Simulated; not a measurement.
Terminations of the (001) face of tetragonal MoSi2 against the chemical potential of Mo. Δμ(Mo) runs from -1.49 eV (Si-rich) to 0 (Mo-rich), a span set by the bulk's formation energy; reservoirs: bcc Mo, silicon. Values are surface energies in J/m², without vibrational terms. Labels give the top and bottom planes; other terminations than these are not in the comparison.

Method: PBE (plane waves to 420 eV, PAW).

```csv
Δμ(Mo) (eV),Si / Si (stoichiometric),Mo / Mo (excess 1 Mo)
-1.49,2.32,4.53
-1.19,2.32,4.30
-0.89,2.32,4.07
-0.59,2.32,3.84
-0.30,2.32,3.61
0.00,2.32,3.38
```
